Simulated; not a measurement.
```xyz
42
Lattice="3.9923 0.0000 0.0000 -1.9961 3.4574 0.0000 0.0000 0.0000 69.0829" Properties=species:S:1:pos:R:3 pbc="T T T"
Be     0.0000     0.0000     0.0103
Te     0.0000     0.0000     2.4721
Be     0.0000     4.6099     3.2993
Te     0.0000     4.6099     5.7468
Be     0.0000     2.3049     6.5727
Te     0.0000     2.3049     9.0366
Be     0.0000     4.6099     9.8677
Te     0.0000     4.6099    12.3290
Be     0.0000     2.3049    13.1602
Te     0.0000     2.3049    15.6217
Be     0.0000     4.6099    16.4529
Te     0.0000     4.6099    18.9144
Be     0.0000     2.3049    19.7456
Te     0.0000     2.3049    22.2071
Be     0.0000     4.6099    23.0379
Te     0.0000     4.6099    25.4998
Be     0.0000     2.3049    26.3270
Te     0.0000     2.3049    28.7744
Be     0.0000     0.0000    29.6003
Te     0.0000     0.0000    32.0642
Be     0.0000     2.3049    32.8953
Te     0.0000     2.3049    35.3567
Be     0.0000     0.0000    36.1878
Te     0.0000     0.0000    38.6494
Be     0.0000     2.3049    39.4806
Te     0.0000     2.3049    41.9421
Be     0.0000     0.0000    42.7733
Te     0.0000     0.0000    45.2348
Be     0.0000     2.3049    46.0656
Te     0.0000     2.3049    48.5274
Be     0.0000     0.0000    49.3546
Te     0.0000     0.0000    51.8020
Be     0.0000     4.6099    52.6280
Te     0.0000     4.6099    55.0919
Be     0.0000     0.0000    55.9230
Te     0.0000     0.0000    58.3843
Be     0.0000     4.6099    59.2155
Te     0.0000     4.6099    61.6770
Be     0.0000     0.0000    62.5082
Te     0.0000     0.0000    64.9697
Be     0.0000     4.6099    65.8009
Te     0.0000     4.6099    68.2624
```

The numbers are results of PBE (plane waves to 420 eV, PAW), not measurements. Scalar-relativistic, without spin–orbit coupling; with elements this heavy it can move edges by tenths of an eV. Its k-point mesh 9×9×1, Fermi–Dirac width 0.01 eV.

Q: Which polytype is this, and how does it compare with the cubic form?

A: BeTe 21R (hchhhhh), stacking ACBCBCBCBABABABACACAC, hexagonality 86 %, space group R3m (a stacking that need not occur in nature); +4.3 meV/atom against 3C, layer spacing over a = 0.8240 (ideal 0.8165).
